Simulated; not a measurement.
The starting structures come from a database of crystals and need not be the phases stable at ambient conditions.

 Where the default PAW files enter, the runs use the earlier of the program's two default sets.

**Evanescent states of CsBe2BO3F2 (R32, not sure to be the ambient phase, 9 atoms a cell, 14.3 Å³ an atom, -3 GPa at this level) along the normal of (001)**

The numbers are results of r2SCAN (plane waves, PAW), not measurements.

The gap is the functional's own, uncorrected, and κ follows it; spin-orbit coupling is left out. Mid-gap values are interpolated between the computed energies.

Energies count from the valence-band top; κ is the least over a 12×12 mesh across the current.

```tsv
E (eV)	κ (1/Å)	where
0.14	0.479	off Γ
0.43	0.548	off Γ
0.72	0.560	Γ
1.01	0.563	Γ
1.30	0.564	Γ
1.59	0.563	Γ
1.89	___	Γ
2.17	___	Γ
2.46	___	Γ
2.75	___	Γ
3.04	___	Γ
3.33	___	Γ
3.62	___	Γ
3.92	___	Γ
4.21	___	Γ
4.50	___	Γ
4.79	___	Γ
5.08	0.376	Γ
5.37	0.340	Γ
5.66	0.296	Γ
5.95	0.240	Γ
6.24	0.157	Γ
```

### Question
Complete the blanks.

### Answer

- 1.89, κ (1/Å): 0.559
- 2.17, κ (1/Å): 0.554
- 2.46, κ (1/Å): 0.546
- 2.75, κ (1/Å): 0.536
- 3.04, κ (1/Å): 0.525
- 3.33, κ (1/Å): 0.511
- 3.62, κ (1/Å): 0.496
- 3.92, κ (1/Å): 0.478
- 4.21, κ (1/Å): 0.457
- 4.50, κ (1/Å): 0.434
- 4.79, κ (1/Å): 0.407
